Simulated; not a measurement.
Starting structure for a constructed model of the (111)A surface of zinc-blende BP, B-terminated, 2x2 Si adatom at H3 (bottom of the slab: 3 H on 4 bottom sites).

```yaml
crystal:
  lattice:
    - [6.43241, 0.00000, 0.00000]
    - [-3.21621, 5.57063, 0.00000]
    - [0.00000, 0.00000, 29.50000]
  atoms:
    - { symbol: P, position: [0.00000, 0.00000, 0.32008] }
    - { symbol: P, position: [0.50000, 0.00000, 0.32008] }
    - { symbol: P, position: [0.00000, 0.50000, 0.32008] }
    - { symbol: P, position: [0.50000, 0.50000, 0.32008] }
    - { symbol: B, position: [0.33333, 0.16667, 0.34234] }
    - { symbol: B, position: [0.83333, 0.16667, 0.34234] }
    - { symbol: B, position: [0.33333, 0.66667, 0.34234] }
    - { symbol: B, position: [0.83333, 0.66667, 0.34234] }
    - { symbol: P, position: [0.33333, 0.16667, 0.40910] }
    - { symbol: P, position: [0.83333, 0.16667, 0.40910] }
    - { symbol: P, position: [0.33333, 0.66667, 0.40910] }
    - { symbol: P, position: [0.83333, 0.66667, 0.40910] }
    - { symbol: B, position: [0.16667, 0.33333, 0.43136] }
    - { symbol: B, position: [0.66667, 0.33333, 0.43136] }
    - { symbol: B, position: [0.16667, 0.83333, 0.43136] }
    - { symbol: B, position: [0.66667, 0.83333, 0.43136] }
    - { symbol: P, position: [0.16667, 0.33333, 0.49812] }
    - { symbol: P, position: [0.66667, 0.33333, 0.49812] }
    - { symbol: P, position: [0.16667, 0.83333, 0.49812] }
    - { symbol: P, position: [0.66667, 0.83333, 0.49812] }
    - { symbol: B, position: [0.00000, 0.00000, 0.52037] }
    - { symbol: B, position: [0.50000, 0.00000, 0.52037] }
    - { symbol: B, position: [0.00000, 0.50000, 0.52037] }
    - { symbol: B, position: [0.50000, 0.50000, 0.52037] }
    - { symbol: P, position: [0.00000, 0.00000, 0.58714] }
    - { symbol: P, position: [0.50000, 0.00000, 0.58714] }
    - { symbol: P, position: [0.00000, 0.50000, 0.58714] }
    - { symbol: P, position: [0.50000, 0.50000, 0.58714] }
    - { symbol: B, position: [0.33333, 0.16667, 0.60939] }
    - { symbol: B, position: [0.83333, 0.16667, 0.60939] }
    - { symbol: B, position: [0.33333, 0.66667, 0.60939] }
    - { symbol: B, position: [0.83333, 0.66667, 0.60939] }
    - { symbol: P, position: [0.33333, 0.16667, 0.67616] }
    - { symbol: P, position: [0.83333, 0.16667, 0.67616] }
    - { symbol: P, position: [0.33333, 0.66667, 0.67616] }
    - { symbol: P, position: [0.83333, 0.66667, 0.67616] }
    - { symbol: B, position: [0.16667, 0.33333, 0.69841] }
    - { symbol: B, position: [0.66667, 0.33333, 0.69841] }
    - { symbol: B, position: [0.16667, 0.83333, 0.69841] }
    - { symbol: B, position: [0.66667, 0.83333, 0.69841] }
    - { symbol: H, position: [0.00000, 0.00000, 0.27127] }
    - { symbol: H, position: [0.50000, 0.00000, 0.27127] }
    - { symbol: H, position: [0.00000, 0.50000, 0.27127] }
    - { symbol: Si, position: [0.00000, 0.50000, 0.72873] }
```

The numbers are results of PBE (plane waves to 420 eV, PAW), not measurements.

Model: 44-atom slab, 13.5 Å thick at the start with caps and adatoms (thin: gaps and levels are the slab's own), 4x4x1 mesh, Fermi-Dirac 0.025 eV, dipole correction, 8 atoms held, the rest relaxed; held to the start's symmetry, so lower structures may exist; spin-polarised, no spin-orbit, no U. Held atoms (counted from 1): 9, 10, 11, 12, 13, 14, 15, 16.

**Question.** Which atoms move most when this structure relaxes, how far, and what energy is gained?

**Answer.** the energy falls by 1.30 eV. The run ends with a moment of 0.9 μB a cell, a value that depends on the mesh. It is one candidate, not shown to be the stable structure of the face. Moves over a fifth of the largest (Å, atoms counted from 1):

```tsv
atom	Δx	Δy	Δz
Si44	0.00	0.00	0.31
B40	0.00	0.00	-0.29
P33	0.00	0.00	0.27
P4	0.00	0.00	-0.16
B29	0.00	0.00	0.12
H43	0.00	0.00	0.09
B37	-0.07	0.04	0.01
B38	0.07	0.04	0.01
B39	0.00	-0.08	0.01
H41	0.00	0.00	0.08
H42	0.00	0.00	0.08
P1	0.01	-0.01	0.07
P2	-0.01	-0.01	0.07
P3	0.00	0.02	0.07
```

Path of the relaxation:

```json
[
 {"step": "1", "E − E_final (eV)": "1.297"},
 {"step": "2", "E − E_final (eV)": "0.238"},
 {"step": "3", "E − E_final (eV)": "0.046"},
 {"step": "4", "E − E_final (eV)": "0.029"},
 {"step": "5", "E − E_final (eV)": "0.001"},
 {"step": "6", "E − E_final (eV)": "0.000"},
 {"step": "7", "E − E_final (eV)": "0.000"}
]
```
